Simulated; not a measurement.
Unnamed-code run on CsPbCl3 (P1, 5 atoms in the cell): self-consistent single point.

Computed with HSE06, PAW files made with PBE (plane waves; the unnamed code).

```
CELL_PARAMETERS angstrom
      5.67984     0.00000     0.00000
      0.00000     5.67984     0.00000
      0.00000     0.00000     5.67984
ATOMIC_POSITIONS crystal
  Cs 0.01563 0.98093 0.99613
  Pb 0.50660 0.50701 0.49832
  Cl 0.98426 0.50359 0.50972
  Cl 0.49766 0.01015 0.50237
  Cl 0.49586 0.49833 0.99346
```

Reference input (self-consistent single point, DFT, PBE0, plane waves, PAW files made with PBE): basis.ecutwfc = 420 eV; kpoints.mp_grid.grid = 3 3 3; hamiltonian.xc = pbe0; hamiltonian.pseudopotentials = {kind: paw} (the program's default PAW files); scf.occupations.method = gaussian; scf.occupations.width = 0.05 eV. This run's input differs from it in these lines:

Unnamed-code input:
```diff
@@ -17,3 +17,3 @@
 hamiltonian:
-  xc: pbe0
+  xc: hse06
   pseudopotentials:
```

Output, abridged:

```
   [... inner SCF lines left out ...]
SCF 1 stopped early in 5 iterations: F = -20825.952372 eV  dr2 = 1.49e-4
Functional: x = pbe(κ = 0.804, μ = 0.2195149727645171) + 0.25 (exact − pbe) at short range (hse, ω = 0.20786987370883472 Å⁻¹), c = pbe(β = 0.06672455060314922); HSE06 as pw.x's `hse` composes it (authors' and Libxc's form: `xc: wpbeh`)
Exchange kernel: α = 0.2500, screened, ω = 0.2079 Å⁻¹, Wigner–Seitz truncation, v(0) = 1039.5663 eV·Å³, q-mesh 3×3×3, nearest image of the exchange supercell L = 17.04 Å, pair-density grid 27×27×27, without the augmentation charges, whose exchange [...]
SCF 2 stopped early in 6 iterations: F = -20836.487167 eV  dr2 = 4.07e-7
hybrid outer 1: dexx = +8.201e-3 eV, tail = 2.12e-5 eV
Exchange kernel: α = 0.2500, screened, ω = 0.2079 Å⁻¹, Wigner–Seitz truncation, v(0) = 1039.5663 eV·Å³, q-mesh 3×3×3, nearest image of the exchange supercell L = 17.04 Å, pair-density grid 27×27×27, without the augmentation charges, whose exchange [...]
SCF 3 converged in 4 iterations: F = -20836.487064 eV  dr2 = 1.02e-9
hybrid outer 2: dexx = +2.303e-7 eV, tail = 8.21e-9 eV, Δε = 2.41e-3 eV (about 5.74e-5 eV left of the loop's levels), ΔF = 4.05e-3 eV/Å (tail 4.66e-4)
hybrid SCF converged: 2 outer / 10 inner (+5 warm-up), last move |dexx| = 2.30e-7 eV, tail = 8.21e-9 eV
Stability not checked (fock_operator)
Free energy (F): -20836.487064 eV
Frozen-core exchange: fock
Internal energy: -20836.487064 eV  (E = F + TS)
E sigma→0 (E₀):  -20836.487064 eV
Fermi energy:    4.410362 eV
--- Forces (eV/Å), atoms counted from 1 ---
  atom   1  Cs    -0.00485352     0.02859796    -0.01027284
  atom   2  Pb    -0.23009180    -0.03932208    -0.00873437
  atom   3  Cl     0.24002251     0.02874121    -0.02580314
  atom   4  Cl    -0.00402579    -0.05650788    -0.01595209
  atom   5  Cl    -0.00094631     0.03843310     0.06079924
--- Stress (GPa, compression-positive) ---
        0.361545      -0.015552      -0.012291
       -0.015552       0.098509       0.016999
       -0.012291       0.016999       0.111984
  P = ⅓ Tr σ = 0.1907 GPa (1.907 kbar)
  The stress holds the Pulay correction. Without it, at fixed plane waves, as pw.x and ABINIT print it: P = 0.1808 GPa
```

The run converged, with 15 iterations in all over 3 SCF loops. Against the reference run the pressure hardly changes (0.18 to 0.19 GPa), the largest force hardly changes (0.242 to 0.243 eV/Å) and the gap on the mesh goes from 5.723 to 5.036 eV. Both gaps are far too wide for the crystal: the Γ-centred 3×3×3 mesh misses the zone corner R, where cubic CsPbCl3 has its band edges.

The starting cell comes from a database of computed structures (which also holds hypothetical and non-ambient phases and stackings), without a prior relaxation at this level. Its atoms were displaced at random from the sites of space group no. 221. Spin-orbit coupling is off. The unnamed code's pressure includes its estimate of the finite-basis (Pulay) stress.

Cost on one core of a shared machine: roughly 3 min.
